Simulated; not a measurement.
A periodic model of amorphous In$_{22}$WO$_{36}$:

```yaml
crystal:
  lattice:
    - [9.37676, 0.00000, 0.00000]
    - [0.00000, 9.37676, 0.00000]
    - [0.00000, 0.00000, 9.37676]
  atoms:
    - { symbol: In, position: [0.58488, 0.01111, 0.50275] }
    - { symbol: In, position: [0.22545, 0.41381, 0.84820] }
    - { symbol: In, position: [0.19247, 0.04211, 0.96416] }
    - { symbol: In, position: [0.81098, 0.95483, 0.80568] }
    - { symbol: In, position: [0.07006, 0.72394, 0.77724] }
    - { symbol: In, position: [0.43214, 0.76926, 0.77690] }
    - { symbol: In, position: [0.51868, 0.65998, 0.36708] }
    - { symbol: In, position: [0.77682, 0.41502, 0.35396] }
    - { symbol: In, position: [0.81467, 0.12429, 0.15742] }
    - { symbol: In, position: [0.51329, 0.94612, 0.14079] }
    - { symbol: In, position: [0.55372, 0.44659, 0.64729] }
    - { symbol: In, position: [0.80020, 0.69199, 0.56628] }
    - { symbol: In, position: [0.30034, 0.65841, 0.10269] }
    - { symbol: In, position: [0.45970, 0.29854, 0.22705] }
    - { symbol: In, position: [0.88469, 0.36172, 0.76566] }
    - { symbol: In, position: [0.22237, 0.84018, 0.43737] }
    - { symbol: In, position: [0.15715, 0.50830, 0.47045] }
    - { symbol: In, position: [0.52463, 0.15406, 0.85418] }
    - { symbol: In, position: [0.65884, 0.53218, 0.00700] }
    - { symbol: In, position: [0.29316, 0.21017, 0.56832] }
    - { symbol: In, position: [0.94328, 0.07715, 0.50296] }
    - { symbol: In, position: [0.10157, 0.33447, 0.17093] }
    - { symbol: W, position: [0.92860, 0.72600, 0.23118] }
    - { symbol: O, position: [0.56505, 0.95360, 0.74348] }
    - { symbol: O, position: [0.32502, 0.42884, 0.63777] }
    - { symbol: O, position: [0.28604, 0.18656, 0.80588] }
    - { symbol: O, position: [0.30382, 0.42356, 0.09118] }
    - { symbol: O, position: [0.10745, 0.76882, 0.16972] }
    - { symbol: O, position: [0.51268, 0.57781, 0.85248] }
    - { symbol: O, position: [0.77675, 0.45579, 0.58326] }
    - { symbol: O, position: [0.51427, 0.19964, 0.60137] }
    - { symbol: O, position: [0.03364, 0.92976, 0.85788] }
    - { symbol: O, position: [0.61152, 0.10093, 0.28646] }
    - { symbol: O, position: [0.52740, 0.69812, 0.14152] }
    - { symbol: O, position: [0.00998, 0.73740, 0.43927] }
    - { symbol: O, position: [0.84812, 0.64305, 0.07563] }
    - { symbol: O, position: [0.02434, 0.36549, 0.94283] }
    - { symbol: O, position: [0.66085, 0.34163, 0.83922] }
    - { symbol: O, position: [0.75892, 0.64962, 0.34666] }
    - { symbol: O, position: [0.43946, 0.89127, 0.37173] }
    - { symbol: O, position: [0.29194, 0.63981, 0.34513] }
    - { symbol: O, position: [0.56497, 0.68004, 0.58525] }
    - { symbol: O, position: [0.78685, 0.92539, 0.54567] }
    - { symbol: O, position: [0.69526, 0.03172, 0.99003] }
    - { symbol: O, position: [0.89250, 0.22268, 0.34661] }
    - { symbol: O, position: [0.54495, 0.43154, 0.39137] }
    - { symbol: O, position: [0.25068, 0.77774, 0.64806] }
    - { symbol: O, position: [0.84226, 0.72686, 0.77966] }
    - { symbol: O, position: [0.15919, 0.04543, 0.49515] }
    - { symbol: O, position: [0.05263, 0.50293, 0.67230] }
    - { symbol: O, position: [0.22461, 0.62980, 0.89844] }
    - { symbol: O, position: [0.05064, 0.12390, 0.11972] }
    - { symbol: O, position: [0.68884, 0.35754, 0.14575] }
    - { symbol: O, position: [0.24439, 0.31117, 0.36498] }
    - { symbol: O, position: [0.88437, 0.15033, 0.70282] }
    - { symbol: O, position: [0.41155, 0.14295, 0.06569] }
    - { symbol: O, position: [0.85396, 0.90133, 0.23178] }
    - { symbol: O, position: [0.35195, 0.87385, 0.98782] }
    - { symbol: O, position: [0.99806, 0.49836, 0.28948] }
```

Methods: PBE, scalar-relativistic without spin-orbit coupling; r2SCAN, scalar-relativistic without spin-orbit coupling; HSE06, scalar-relativistic without spin-orbit coupling. The geometry was relaxed with PBE at the zone centre alone. Neutral PBE cell, which sets pressure and energy: sampling: a 2×2×2 Γ-centred mesh; Fermi-Dirac width 0.02 eV; no spin polarisation. Exact exchange is cut at the faces of this 9 Å cell, which leaves hybrid gaps a finite-size error.

Preparation: random packing, a CHGNet melt and quench, and a DFT relaxation. O atoms were pushed apart during the dynamics, to hinder bonds among them. The hot cell started wider than the set density and was brought back towards it in steps. It is the lowest in DFT energy of 2 quenches. It is a model cell: composition and starting density were chosen by hand, and all elements were melted together. No dispersion term was used. The quench was far faster than any real one, so the model tends to hold more defects than a real film. One small periodic cell is one sample of the glass; other quenches scatter about these values. The volume was free in the relaxation, at fixed shape.

**Question.** Give the pressure, the energy against reference phases and the spacing of the highest filled and lowest empty levels.

**Answer.** 
```yaml
Pressure on a 2×2×2 Γ-centred mesh: 0.20 GPa
Largest force and stress component on that mesh (the relaxation ran on the zone centre alone): 0.12 eV/Å and 2.0 GPa
Energy relative to bixbyite In2O3 + WO3 (P4/nmm) (lowest mix at this level among the phases computed, not always the ambient ones): 0.164 eV/atom
Level gap on a 2×2×2 Γ-centred mesh (PBE): 0.42 eV
Level gap at the zone centre (PBE): 0.47 eV
Level gap at the zone centre (r2SCAN): 0.87 eV
Level gap at the zone centre (HSE06): 1.85 eV
Distance between the nearest levels spread over more than a fifth of the atoms or a third of the atoms of their main element (six at least) (PBE, zone centre): 0.72 eV
```

**Question.** At PBE and the zone centre, how localised are the states just below and above the Fermi level (participation number: the atoms over which a state spreads)?

**Answer.** The highest filled state is spread over 3.6 atoms' worth, largest on O37, with weights by element (charge in smoothed Voronoi cells) O 0.95, In 0.05, W 0.00. The lowest empty state is spread over 53.2 atoms' worth, largest on O52, with weights by element (charge in smoothed Voronoi cells) O 0.57, In 0.43, W 0.01.

At PBE the levels at the filled edge of the gap are localised (band-tail or defect states).

Neighbours within In-In 3.12 Å, In-W 3.08 Å, In-O 2.88 Å, W-W 3.04 Å, W-O 2.51 Å, O-O 1.58 Å count as bonded. Two cations that share two anions don't count as bonded, nor two that share one unless they lie closer than In-In 3.04 Å, In-W 3.00 Å, W-W 2.95 Å.
